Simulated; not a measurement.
**Carrier doping in GaN**

Consider GaN in the wurtzite structure (space group P6_3mc, No. 186; a = 3.183 Å, c = 5.186 Å).

Carriers are added at fixed cell with a uniform background; the Fermi–Dirac width is that of 300 K.

All numbers come from DFT with PBEsol, PAW potentials and a 420 eV plane-wave cutoff, spin-orbit coupling left out, earlier PAW set.

Notes on the quantities. Fermi level from band edge: Fermi level relative to the doped band's edge (positive inside the band; to 0.05 eV).

| case | Fermi level from band edge | gap between the host's bands |
|---|---|---|
| undoped | – | 1.88 eV |
| electrons 1.5×10^21 cm⁻³ | +1.45 eV | 1.85 eV |
| electrons 5.0×10^21 cm⁻³ | +2.20 eV | 1.80 eV |
| electrons 7.0×10^21 cm⁻³ | +2.35 eV | 1.77 eV |
| electrons 1.0×10^22 cm⁻³ | +2.50 eV | 1.74 eV |
| holes 1.5×10^21 cm⁻³ | [?] | [?] |
| holes 5.0×10^21 cm⁻³ | +0.40 eV | 1.99 eV |
| holes 7.0×10^21 cm⁻³ | +0.45 eV | 2.04 eV |
| holes 1.0×10^22 cm⁻³ | +0.55 eV | 2.10 eV |

Task: Some entries are withheld; estimate them.

Result: 
- holes 1.5×10^21 cm⁻³, Fermi level from band edge: +0.20 eV
- holes 1.5×10^21 cm⁻³, gap between the host's bands: 1.91 eV

Carriers are added with a uniform compensating background; total energy and stress of such cells depend on the potential's zero and are not compared; many-body gap narrowing is missing at this level. Gaps are read on the SCF mesh and a high-symmetry path. No phonon test of stability was made.
